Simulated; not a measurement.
**SnSe: response to strain**

Take SnSe in the GeS type structure (space group Pnma, No. 62; a = 11.4932 Å, b = 4.1690 Å, c = 4.3845 Å; layered, stacked along the Cartesian x axis) as the base. Axes: x, y, z lie along a, b, c of the conventional cell.

Strains are applied to the cell and any free atomic positions relax; under biaxial strain the out-of-plane vector relaxes too.

The values are results of DFT with PBE-D3(BJ), PAW potentials and a 420 eV plane-wave cutoff, scalar-relativistic without spin-orbit coupling, not measurements.

Notes on the quantities. pressure: mean of the normal stresses, compression positive; band gap: an upper bound: an edge found on the path is not a true extremum; the base alone.

| case | pressure | volume per atom | band gap |
|---|---|---|---|
| base | 0.00 GPa | 26.26 Å³ | 0.46 eV |
| biaxial strain +0.91 %, plane normal [001], relaxed out of plane | -0.33 GPa | 26.47 Å³ | 0.50 eV |
| biaxial strain +1.10 %, plane normal [001], relaxed out of plane | -0.40 GPa | 26.51 Å³ | 0.49 eV |
| uniaxial strain ε_zz = +0.83 % | -0.26 GPa | 26.48 Å³ | 0.46 eV |
| tensor shear ε_yz = +0.25 % | 0.00 GPa | 26.26 Å³ | 0.46 eV |

Stability against distortions was not tested. The D3 term's C6 switches between coordination references near this geometry, which can add small steps to energies.
